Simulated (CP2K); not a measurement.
# Sensitivity of a calculation on CsRb3 (I4/mmm, 4 atoms in the cell) to its settings

```
CsRb3
1.0
    9.07859     0.00000     0.00000
    3.04270     8.55353     0.00000
   -6.06065    -4.27676     5.23438
Cs Rb
1 3
Cartesian
  0.00000   0.00000   0.00000
  4.53930   0.00000   2.61719
  1.52135   4.27676   2.61719
  6.06064   4.27676   0.00000
```

Base run A: CP2K with LDA (Pade form), GPW, TZVP-MOLOPT-SR-GTH basis, GTH-PADE potentials (GTH_POTENTIALS), self-consistent single point.

Its settings: CUTOFF = 500 Ry; REL_CUTOFF = 50 Ry; SMEAR/METHOD = METHFESSEL_PAXTON; SIGMA = 0.1 eV; KPOINTS/SCHEME = MONKHORST-PACK 5 5 5; XC_FUNCTIONAL = PADE; Cs/BASIS_SET = TZVP-MOLOPT-SR-GTH; Cs/POTENTIAL = GTH-PADE-q9; Rb/BASIS_SET = TZVP-MOLOPT-SR-GTH; Rb/POTENTIAL = GTH-PADE-q9; METHOD = GPW; EPS_DEFAULT = 1e-11; NGRIDS = 5; SCF_GUESS = ATOMIC; EPS_SCF = 1e-06; MAX_SCF = 100; ADDED_MOS = 7; MIXING/METHOD = BROYDEN_MIXING; MIXING/ALPHA = 0.3; MIXING/NBUFFER = 8.

The starting cell comes from a database of computed structures (which also holds hypothetical and non-ambient phases and stackings), without a prior relaxation at this level. Values carry the incompleteness of an atom-centred basis.

ΔF is the free energy per atom less that of run A. 

Run A gave: pressure (GPa) -0.45; k-points 63.

Runs:
- B: EPS_SCF: 1e-06 → 0.1
- C: SIGMA: 0.1 eV → 0.03 eV; KPOINTS/SCHEME: MONKHORST-PACK 5 5 5 → MONKHORST-PACK 6 6 6; GAMMA_CENTERED: default → T
- D: ADDED_MOS: 7 → 4
- E: KPOINTS/SCHEME: MONKHORST-PACK 5 5 5 → MACDONALD 3 3 3 0.1666666667 0.1666666667 0.1666666667
- F: SIGMA: 0.1 eV → 0.05 eV
- G: REL_CUTOFF: 50 Ry → 40 Ry
- H: XC_SMOOTH_RHO: default → NONE; XC_DERIV: default → SPLINE3
- I: EPS_DEFAULT: 1e-11 → 1e-14
- J: EPS_SCF: 1e-06 → 1e-05

Problem. What does run E change against A?

Solution. The free energy rises by 24.7 meV/atom and the pressure hardly changes (-0.45 to -0.43 GPa).

Problem. What does run C change against A?

Solution. The free energy rises by 1.6 meV/atom and the pressure stays at -0.45 GPa.

Problem. What does run B change against A?

Solution. The free energy goes up by 2.4 meV/atom and the pressure hardly changes (-0.45 to -0.43 GPa).

```json
[
 {"run": "A", "ΔF (meV/atom)": "0.00", "pressure (GPa)": "-0.45", "k-points": "63"},
 {"run": "B", "ΔF (meV/atom)": "2.4", "pressure (GPa)": "-0.43", "k-points": "63"},
 {"run": "C", "ΔF (meV/atom)": "1.62", "pressure (GPa)": "-0.45", "k-points": "112"},
 {"run": "D", "ΔF (meV/atom)": "0.00", "pressure (GPa)": "-0.45", "k-points": "63"},
 {"run": "E", "ΔF (meV/atom)": "24.7", "pressure (GPa)": "-0.43", "k-points": "27"},
 {"run": "F", "ΔF (meV/atom)": "-0.02", "pressure (GPa)": "-0.45", "k-points": "63"},
 {"run": "G", "ΔF (meV/atom)": "-0.01", "pressure (GPa)": "-0.45", "k-points": "63"},
 {"run": "H", "ΔF (meV/atom)": "0.00", "pressure (GPa)": "-0.45", "k-points": "63"},
 {"run": "I", "ΔF (meV/atom)": "0.00", "pressure (GPa)": "-0.45", "k-points": "63"},
 {"run": "J", "ΔF (meV/atom)": "0.00", "pressure (GPa)": "-0.45", "k-points": "63"}
]
```
